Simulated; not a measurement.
Take Ir in the fcc (Cu type) structure (space group Fm-3m, No. 225; a = 3.8713 Å; relaxed with 0.1 eV smearing) as the base. Axes: x, y, z lie along the cube axes.

Method: DFT with PBE, PAW potentials and a 420 eV plane-wave cutoff, no spin-orbit coupling, earlier PAW set.

Before the change:

| Quantity | Value |
|---|---|
| Shortest interatomic distance | 2.737 Å |

Perturbation: the cell is compressed by 2.89 % along x with no lateral relaxation; the atoms relax in the strained cell.

**Question.** What happens to the energy relative to the base?

**Answer.** The energy increases by 23 meV/atom.

**Question.** How does this affect the stress?

**Answer.** The stress (xx, yy, zz, yz, xz, xy; compression positive) amounts to (18.5, 7.5, 7.5, 0.0, 0.0, 0.0) GPa.

**Question.** What happens to the shortest interatomic distance?

**Answer.** The shortest interatomic distance decreases by 0.039 Å, from 2.737 Å to 2.698 Å.

Whether these cells are dynamically stable was not tested. All final runs are without spin polarisation.
